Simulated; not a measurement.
A 64-atom cell of an N vacancy with an H atom inside it, off its centre, in rock-salt TiN, charge 0, off equilibrium (a step of a relaxation). The numbers are results of PBE, PAW (plane waves to 420 eV), not measurements. 4×4×4 shifted k-points, no spin polarisation. The relaxation began from host sites, with H off centre in the vacancy. No random moves were made, so the site's symmetry is held. Other starts of this defect can end lower.

```
64
Lattice="8.494 0.000 0.000 0.000 8.494 0.000 0.000 0.000 8.494" Properties=species:S:1:pos:R:3 pbc="T T T"
Ti     0.007     0.007    -0.077
Ti     0.016     2.200     2.140
Ti     2.200     0.016     2.140
Ti     2.119     2.119     0.011
N      0.006     2.123     0.014
N      2.123     0.006     0.014
N      2.143     2.143     2.132
Ti     0.016     0.016     4.324
Ti     0.004     2.143     6.385
Ti     2.143     0.004     6.385
Ti     2.137     2.137     4.261
N      0.008     0.008     6.388
N      0.009     2.143     4.267
N      2.143     0.009     4.267
N      2.130     2.130     6.380
Ti     0.005     4.249    -0.004
Ti     0.007     6.293     2.131
Ti     2.143     4.261     2.127
Ti     2.113     6.388     0.017
N      0.008     4.265     2.131
N      0.005     6.379     0.009
N      2.129     4.253     0.004
N      2.123     6.384     2.130
Ti     0.004     4.261     4.267
Ti     0.005     6.367     6.372
Ti     2.136     4.253     6.376
Ti     2.119     6.381     4.243
N      0.004     4.253     6.377
N      0.006     6.384     4.246
N      2.130     4.256     4.254
N      2.129     6.374     6.377
Ti     4.249     0.005    -0.004
Ti     4.261     2.143     2.127
Ti     6.293     0.007     2.131
Ti     6.388     2.113     0.017
N      4.265     0.008     2.131
N      4.253     2.129     0.004
N      6.379     0.005     0.009
N      6.384     2.123     2.130
Ti     4.261     0.004     4.267
Ti     4.253     2.136     6.376
Ti     6.367     0.005     6.372
Ti     6.381     2.119     4.243
N      4.253     0.004     6.377
N      4.256     2.130     4.254
N      6.384     0.006     4.246
N      6.374     2.129     6.377
Ti     4.252     4.252    -0.003
Ti     4.249     6.367     2.129
Ti     6.367     4.249     2.129
Ti     6.390     6.390     0.020
N      4.253     4.253     2.128
N      4.251     6.374     0.003
N      6.374     4.251     0.003
N      6.379     6.379     2.128
Ti     4.253     4.253     4.259
Ti     4.252     6.368     6.376
Ti     6.368     4.252     6.376
Ti     6.388     6.388     4.237
N      4.251     4.251     6.374
N      4.253     6.374     4.253
N      6.374     4.253     4.253
N      6.374     6.374     6.375
H      0.345     0.345     2.468
```

Problem. Which atoms (counted from 1) feel the largest forces, and how much energy is released by the end of this relaxation?

Solution. 
```csv
atom,Fx,Fy,Fz,size (eV/Å)
H64,-0.52,-0.52,-0.52,0.90
Ti2,0.02,0.03,0.02,0.04
Ti8,0.02,0.02,0.03,0.04
Ti3,0.03,0.02,0.02,0.04
Ti17,0.02,0.03,0.02,0.04
Ti1,0.02,0.02,0.03,0.04
Ti34,0.03,0.02,0.02,0.04
Ti51,0.01,0.01,0.01,0.02
Ti24,0.01,-0.02,0.01,0.02
Ti10,0.01,0.01,-0.02,0.02
Ti18,0.01,-0.02,0.01,0.02
Ti40,-0.02,0.01,0.01,0.02
Ti33,-0.02,0.01,0.01,0.02
Ti9,0.01,0.01,-0.02,0.02
Ti56,0.01,0.01,0.01,0.02
Ti26,0.01,0.01,0.01,0.02
Ti41,0.01,0.01,0.01,0.02
N46,0.00,0.01,0.02,0.02
N23,0.02,0.00,0.01,0.02
N29,0.01,0.00,0.02,0.02
N6,0.02,0.01,0.00,0.02
N5,0.01,0.02,0.00,0.02
N39,0.00,0.02,0.01,0.02
N14,-0.01,0.01,-0.01,0.02
N13,0.01,-0.01,-0.01,0.02
N7,-0.01,-0.01,0.01,0.02
Ti4,0.01,0.01,0.01,0.02
Ti27,0.01,0.01,0.01,0.02
Ti43,0.01,0.01,0.01,0.02
N45,0.01,0.01,0.01,0.02
N30,0.01,0.01,0.01,0.02
N15,0.01,0.01,0.01,0.02
Ti57,0.01,0.00,0.01,0.02
Ti58,0.00,0.01,0.01,0.02
Ti48,0.01,0.01,0.00,0.02
N31,0.01,0.01,0.01,0.02
N62,0.01,0.01,0.01,0.02
N61,0.01,0.01,0.01,0.02
N37,0.01,0.01,0.01,0.02
N47,0.01,0.01,0.01,0.02
N22,0.01,0.01,0.01,0.02
N63,0.01,0.01,0.01,0.02
N54,0.01,0.01,0.01,0.02
N53,0.01,0.01,0.01,0.02
N60,0.01,0.01,0.01,0.02
N28,0.01,0.01,0.01,0.01
N44,0.01,0.01,0.01,0.01
N52,0.01,0.01,0.01,0.01
Ti59,0.01,0.01,0.00,0.01
Ti35,0.01,0.00,0.01,0.01
Ti19,0.00,0.01,0.01,0.01
Ti11,-0.01,-0.01,-0.01,0.01
N12,0.01,0.01,-0.01,0.01
N20,0.01,-0.01,0.01,0.01
N36,-0.01,0.01,0.01,0.01
Ti50,0.00,0.01,0.00,0.01
Ti49,0.01,0.00,0.00,0.01
Ti32,0.01,0.00,0.00,0.01
Ti25,0.00,0.00,0.01,0.01
Ti16,0.00,0.01,0.00,0.01
Ti42,0.00,0.00,0.01,0.01
N21,0.01,0.00,0.00,0.01
N38,0.00,0.01,0.00,0.01
N55,0.00,0.00,0.01,0.01
```
Relaxation lowers the energy by 0.31 eV.
